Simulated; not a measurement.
Consider this model of molten Ga₁₂As₁₂Se₃₆. The frame is taken from the liquid, at a set temperature of 1300 K (mean kinetic temperature of the stretch 1258 K), run with the CHGNet potential and a short-range wall. The volume is set by the preparation, not predicted. It is a model cell: composition and starting density were chosen by hand, and all elements were melted together. Levels lie close to the Fermi energy in this frame, and no moments were tried. The stretch lasted under a few ps.

```xyz
60
Lattice="11.9719 0.0000 0.0000 0.0000 11.9719 0.0000 0.0000 0.0000 11.9719" Properties=species:S:1:pos:R:3 pbc="T T T"
Ga     6.7651     9.8205     6.8252
Ga     0.5495     3.2171     9.3993
Ga     1.6865     5.8809     5.2261
Ga     6.5978     8.1548     4.4793
Ga     7.7328    11.4699    11.1781
Ga    10.8152     1.8991     6.7058
Ga    10.0905     6.5659    11.4103
Ga     1.3894     9.9536     6.6544
Ga    10.8809     0.2796    11.7054
Ga     3.3403    10.4621     7.8644
Ga     2.3278     6.2177     1.8626
Ga     4.1150     0.5892    10.1081
As     8.4320     6.4310     3.3653
As     6.1334     1.9458     6.2063
As    11.8732    10.6745     3.6033
As     5.5139     5.3316    11.7206
As     1.1443     7.9090    11.4697
As     2.4177    11.6212    11.3769
As     1.2922     7.4382     8.0651
As     5.5753     5.0254     8.2761
As     5.4166     7.3852     1.5970
As     8.4891     3.7338     4.2302
As     9.9951     4.1693     6.7460
As     9.0131     7.6821     8.2709
Se     3.5737     6.7020     3.9264
Se     0.1193     6.6969     2.1891
Se     5.9624     9.4385     2.5341
Se     1.6506     4.8208     7.8774
Se     0.4132     7.9309     5.8464
Se    10.3019     0.4732     5.0251
Se     0.8880     1.4962     7.7451
Se     7.4914     4.9131     1.8169
Se    10.5096     4.5123     9.1233
Se     8.4151    10.1280     5.3399
Se     5.6799     4.3099     5.9540
Se     0.8579    11.7358     1.8403
Se     9.3175    10.6879     0.8077
Se     1.9195    11.0034     4.5255
Se    11.3689    11.3038     9.5046
Se     8.8713    11.3281     9.0818
Se     3.2884     4.6076    10.8803
Se     6.7141     1.9250     3.9514
Se     5.4626     2.9379     9.6697
Se     5.0535     8.2551     6.3282
Se    10.9848     8.7051    10.6509
Se     7.6705     6.5579     6.5029
Se     8.3766     2.7156     8.0469
Se    10.2971     2.8897     3.1714
Se     9.0679     7.8663     1.5595
Se     2.6070     3.6703     1.5811
Se     5.5309    10.4609     8.7941
Se     3.6605     0.5782     6.1777
Se     0.5491     1.8627    11.6521
Se     7.9569     6.6497     9.9939
Se     5.4012     7.4022    10.3273
Se     1.4845     3.7187     3.5121
Se     5.5802     0.0422     0.2311
Se     2.7467     9.5244    10.0341
Se     2.6782     9.9769     1.1658
Se    11.1846     5.0051     0.7710
```

All values below come from PBE-D3(BJ), scalar-relativistic without spin-orbit coupling, PAW (unnamed code default set, large-core Se) (plane waves to 420 eV). Sampling: one k-point at (1/4, 1/4, 1/4); Fermi-Dirac width 0.1 eV; no spin polarisation. One k-point is coarse where levels lie close to the Fermi energy, as here: forces can move by some tenths of an eV/Å on a denser mesh.

What static pressure (without the ions' kinetic part) does the frame have on this sampling and cutoff?

0.69 GPa

Which atoms bear the largest forces, and how large is the r.m.s. force component?

Ga12 (2.75 eV/Å along [0.87, 0.36, -0.33]), Se53 (2.42 eV/Å along [0.32, 0.94, -0.14]), As15 (2.39 eV/Å along [-0.93, -0.23, 0.28]), Ga11 (2.38 eV/Å along [0.92, -0.39, -0.01]), Se38 (2.25 eV/Å along [0.88, -0.01, 0.48]), Se56 (2.10 eV/Å along [-0.52, -0.30, 0.80]), Se28 (2.07 eV/Å along [0.33, 0.77, -0.54]), As18 (1.94 eV/Å along [-0.85, -0.52, -0.07]). The r.m.s. component is 0.73 eV/Å.
